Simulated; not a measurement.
```yaml
crystal:
  lattice:
    - [0.13016, 3.35580, 3.35580]
    - [3.35580, 0.13016, 3.35580]
    - [3.35580, 3.35580, 0.13016]
  atoms:
    - { symbol: In, position: [0.00281, 0.00281, 0.00281] }
    - { symbol: Sb, position: [0.24719, 0.24719, 0.24719] }
```

The numbers are results of PBE with spin-orbit coupling, rigid bands (plane waves, PAW), not measurements. Condition of this run: uniaxial stress along [111] of -3.25 GPa (compression positive) (the target of the relaxation). Geometry: cell and atoms relaxed with PBEsol, then loaded as said.

Task: Is this a good metal at this level?

Result: No. No gap is resolved, and few carriers conduct, as in a semimetal or a zero-gap semiconductor. N(E_F) = 0.022 states/eV a cell at 300 K and the Drude plasma energy along the best axis is 0.30 eV, several times under that of a simple or noble metal.
